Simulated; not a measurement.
**Response to strain in ZnO**

Consider ZnO in the wurtzite structure (space group P6_3mc, No. 186; a = 3.279 Å, c = 5.294 Å). Axes: x lies along a and z along c of the hexagonal cell.

Strains are applied to the cell along z with a held fixed, and any free atomic positions relax.

Calculations: plane-wave PAW DFT at the PBE level (unnamed code 420 eV), no SOC.

```
variant                         volume per atom  band gap   electron mass
------------------------------  ---------------  --------  --------------
base                                   12.33 Å³   0.74 eV  0.14 mₑ (at Γ)
uniaxial strain ε_zz = −3.00 %         11.96 Å³   0.82 eV  0.15 mₑ along z, 0.14 mₑ across (at Γ)
uniaxial strain ε_zz = −2.40 %         12.03 Å³   0.81 eV               –
uniaxial strain ε_zz = −1.80 %         12.10 Å³   0.79 eV  0.14 mₑ (at Γ)
uniaxial strain ε_zz = −1.20 %         12.18 Å³         …  0.14 mₑ (at Γ)
uniaxial strain ε_zz = −0.60 %         12.25 Å³   0.76 eV  0.14 mₑ (at Γ)
```

Q: Fill in the withheld band gap (…) from the trend.

A: 
- uniaxial strain ε_zz = −1.20 %, band gap: 0.78 eV

Masses are band curvatures over ±0.01 Å⁻¹ around the edge. Stability against distortions was not tested.
